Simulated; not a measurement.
The slab is C(111) 1x1 surface, 12 top atoms, 3 bilayers, bottom bilayer H-capped and fixed, every top atom capped by H; cell 7.5 x 8.7 Å; two neighbouring H replaced by NH2; about 5 Å thick over the host's atoms, 36 atoms held. These are PBE-D3(BJ) (plane waves to 420 eV, PAW) values and carry that method's errors. k mesh 2 x 1 x 1. The slab states were run without spin polarisation. Results hold for this slab, coverage and mesh. No zero-point or entropy terms are included. Each state was relaxed from one prepared geometry.

End state of this step: B2H6 exchanges a ligand with a surface N-H group and H2 forms. Atoms near the product:

```
atom    x (Å)   y (Å)   z (Å)
-----  ------  ------  ------
H(14)  -0.038  -0.068   7.798
H(46)  -3.705   2.139   7.820
C(63)  -1.262   2.175   6.703
H(76)  -2.513  -0.008   7.809
H(77)  -1.266   2.185   7.808
H(95)  -0.933   1.353  10.230
N(97)   1.154   2.144   8.246
H(98)   2.073   2.264   8.661
H(99)   0.799   1.246   8.569
B(a0)   2.019   4.699   9.507
B(a1)   0.430   5.223  10.120
H(a2)   0.805   4.057   9.722
H(a3)   1.396   5.956   9.718
H(a4)  -1.144   0.655  10.409
H(a5)   2.742   4.529  10.450
H(a6)  -0.542   5.507   9.482
H(a7)   0.405   5.248  11.315
```

Problem. What energy does it take to move H2 into the gas, one a cell, with the surface relaxed behind it, and what are its closest contacts before it leaves?

Solution. 0.08 eV. Its closest contacts to the rest of the cell: H(95)...H(99) 2.40 Å, H(95)...H(77) 2.58 Å, H(a4)...H(99) 2.74 Å.
